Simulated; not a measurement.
## Pt, response to strain

Consider Pt in the fcc (Cu type) structure (space group Fm-3m, No. 225; a = 3.972 Å; relaxed with 0.1 eV smearing). Axes: x, y, z lie along the cube axes.

Strains are applied to the cell and any free atomic positions relax; under biaxial strain the out-of-plane vector relaxes too; under stress the whole cell relaxes.

Method: PBE, scalar-relativistic without spin-orbit coupling, earlier PAW set.

Candidates:
(a) tensor shear ε_xy = −3.18 %
(b) biaxial strain −2.26 %, plane normal [110], relaxed out of plane
(c) isotropic strain +1.49 %
(d) uniaxial stress, 0.5 GPa tension along x
(e) biaxial strain −2.05 %, plane normal [001], relaxed out of plane

Notes on the quantities. energy relative to the base: free energy F.

Task: Order them by energy relative to the base, lowest first.

Result: (d) uniaxial stress, 0.5 GPa tension along x (+0.1 meV/atom), (e) biaxial strain −2.05 %, plane normal [001], relaxed out of plane (+10 meV/atom), (b) biaxial strain −2.26 %, plane normal [110], relaxed out of plane (+12 meV/atom), (a) tensor shear ε_xy = −3.18 % (+15 meV/atom), (c) isotropic strain +1.49 % (+23 meV/atom)

Beyond what the load breaks, stability against distortions was not tested. All final runs are without spin polarisation. Pt lies near a magnetic instability that expansion can trigger; it was not tested.
